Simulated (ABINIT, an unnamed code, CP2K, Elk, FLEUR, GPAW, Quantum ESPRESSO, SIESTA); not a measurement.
# Code comparison for Mg3Sb2 (P-3m1, 5 atoms in the cell)

Self-consistent single point, at a second geometry (lattice scaled by 0.98). First geometry:

```
CELL_PARAMETERS angstrom
      2.28000    -3.94908     0.00000
      2.28000     3.94908     0.00000
      0.00000     0.00000     7.23000
ATOMIC_POSITIONS crystal
  Mg 0.00000 0.00000 0.00000
  Mg 0.33333 0.66667 0.63400
  Mg 0.66667 0.33333 0.36600
  Sb 0.33333 0.66667 0.22800
  Sb 0.66667 0.33333 0.77200
```

Shared settings, as the unnamed code writes them: kpoints.mp_grid.grid = 5 5 3; scf.occupations.method = fermi_dirac; scf.occupations.width = 0.02 eV. Potentials and cutoffs stand in the table.

```
code                                                                                                                                model  ΔF from the first geometry (meV/atom)  pressure (GPa)  largest force (eV/Å)  gap on the mesh (eV)           cutoff
----------------  -----------------------------------------------------------------------------------------------------------------------  -------------------------------------  --------------  --------------------  --------------------  ---------------
SIESTA            GGA PBE, numerical atomic orbitals DZP, PseudoDojo PBE standard norm-conserving potentials (rewritten from UPF to PSML)                                   46.9            6.85                 0.604                     –      grid 350 Ry
Elk                                        PBE, all-electron FP-LAPW, Elk's shipped species files, APW+lo basis with extra local orbitals                                   24.4               –                     –                     –       rgkmax 7.5
FLEUR                                                                        PBE, all-electron FLAPW (FLEUR), scalar-relativistic valence                                   25.8               –                 0.293                 0.217  Kmax 4.1 1/bohr
unnamed                                                                                                            PBE, default PAW files                                   25.7            4.42                 0.289                 0.219          default
ABINIT                                                           PBE, norm-conserving pseudopotentials (PseudoDojo nc-sr-05 PBE standard)                                   26.1            4.45                 0.292                 0.208          1143 eV
CP2K                                                              PBE, GPW, DZVP-MOLOPT-SR-GTH basis, GTH-PBE potentials (GTH_POTENTIALS)                                   40.5            6.12                 0.721                     –     grid 1000 Ry
Quantum ESPRESSO                                                                           PBE, GBRV 1.5 ultrasoft (PBE) pseudopotentials                                   25.5            4.41                 0.286                 0.220            40 Ry
GPAW                                                                                         PBE, GPAW PAW datasets PBE (gpaw-data 1.0.1)                                   24.4            4.31                 0.290                 0.228           800 eV
```

Size of the force on each atom (eV/Å): Sizes of forces hide their directions.

| code | Mg1 | Mg2 | Mg3 | Sb4 | Sb5 |
|---|---|---|---|---|---|
| SIESTA | 0.000 | 0.139 | 0.139 | 0.604 | 0.604 |
| FLEUR | 0.000 | 0.064 | 0.064 | 0.293 | 0.293 |
| unnamed code | 0.000 | 0.062 | 0.062 | 0.289 | 0.289 |
| ABINIT | 0.000 | 0.057 | 0.057 | 0.292 | 0.292 |
| CP2K | 0.000 | 0.721 | 0.721 | 0.335 | 0.335 |
| Quantum ESPRESSO | 0.000 | 0.063 | 0.063 | 0.286 | 0.286 |
| GPAW | 0.000 | 0.059 | 0.059 | 0.290 | 0.290 |

A dash marks a value that a program does not give, or that is left out as unsure.

No gap is tabulated for SIESTA, Elk and CP2K: it is not read from that output, or partly filled or unconverged empty levels leave it unsure.

Gaps are read on the mesh.

On the unnamed code's run: spin-orbit coupling is off.

The spread over the programs that give each value: ΔF from the first geometry within 22.5 meV/atom; pressure within 2.54 GPa; largest force within 0.435 eV/Å; gap on the mesh within 0.020 eV.

SIESTA and CP2K use small atom-centred bases, whose incompleteness enters pressures, forces and empty levels differently from a plane-wave cutoff. Elk and FLEUR treat all electrons, but the usual bases taken here (sphere radii, linearisation, local orbitals, empty states) were not tested for convergence, so the values are no reference for the others. The unnamed code's pressure is given at a fixed set of plane waves, as the other plane-wave codes print theirs. In the pressure, SIESTA (by 2.44) and CP2K (by 1.71) lie more than 1 GPa from the median of the plane-wave programs. In the force vectors, SIESTA (by 0.314) and CP2K (by 0.781) lie more than 0.08 eV/Å from the median of the plane-wave programs.

The starting cell has typed, rounded lattice constants, without a prior relaxation at this level. For this run, on top of that: lattice scaled by 0.98.

Keys are those of the unnamed code.
